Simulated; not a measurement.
## Al4C3 (R-3m, No. 166)

Calculation: PBEsol (PAW).

Numerical settings: plane-wave cutoff 520 eV, 12×12×12 k mesh, scalar-relativistic PAW data made under PBE.

Cell (relaxed at this level):

```cif
data_C3Al4
_chemical_formula_sum 'Al4 C3'
_space_group_name_H-M_alt 'P 1'
_space_group_IT_number 1
_cell_length_a 8.54707
_cell_length_b 8.54707
_cell_length_c 8.54707
_cell_angle_alpha 22.522
_cell_angle_beta 22.522
_cell_angle_gamma 22.522
loop_
_space_group_symop_operation_xyz
  'x, y, z'
loop_
_atom_site_label
_atom_site_type_symbol
_atom_site_fract_x
_atom_site_fract_y
_atom_site_fract_z
_atom_site_occupancy
Al1 Al 0.87007 0.87007 0.87007 1
Al2 Al 0.12993 0.12993 0.12993 1
Al3 Al 0.70652 0.70652 0.70652 1
Al4 Al 0.29348 0.29348 0.29348 1
C1 C 0.78334 0.78334 0.78334 1
C2 C 0.21666 0.21666 0.21666 1
C3 C 0.00000 0.00000 0.00000 1
```

Voigt–Reuss–Hill bulk modulus: 165 GPa
Voigt–Reuss–Hill shear modulus (Hill average): 114 GPa
Young modulus: 278 GPa
Poisson ratio: 0.220

Elastic constants are with the ions relaxed.

The computed numbers hold no vibrational or temperature effects.

Computing time: around 50 core-minutes (rough).

The program is a first-principles code.
